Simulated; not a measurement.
**A computed series for NaF: response to strain**

The reference is NaF in the rock salt structure (space group Fm-3m, No. 225; a = 4.701 Å). Axes: x, y, z lie along the cube axes.

Strains are applied to the cell and any free atomic positions relax; under biaxial strain the out-of-plane vector relaxes too.

All numbers come from PBE (plane waves to 420 eV, PAW, no SOC).

Candidates:
(a) biaxial strain +2.08 %, plane normal [111], relaxed out of plane
(b) biaxial strain −2.08 %, plane normal [111], relaxed out of plane
(c) biaxial strain +0.42 %, plane normal [111], relaxed out of plane
(d) biaxial strain +1.25 %, plane normal [111], relaxed out of plane

Q: Order them by out-of-plane strain, lowest first.

A: (a) biaxial strain +2.08 %, plane normal [111], relaxed out of plane (-1.39 %), (d) biaxial strain +1.25 %, plane normal [111], relaxed out of plane (-0.83 %), (c) biaxial strain +0.42 %, plane normal [111], relaxed out of plane (-0.27 %), (b) biaxial strain −2.08 %, plane normal [111], relaxed out of plane (+1.38 %)

Whether these cells are dynamically stable was not tested.

The program is a first-principles code.
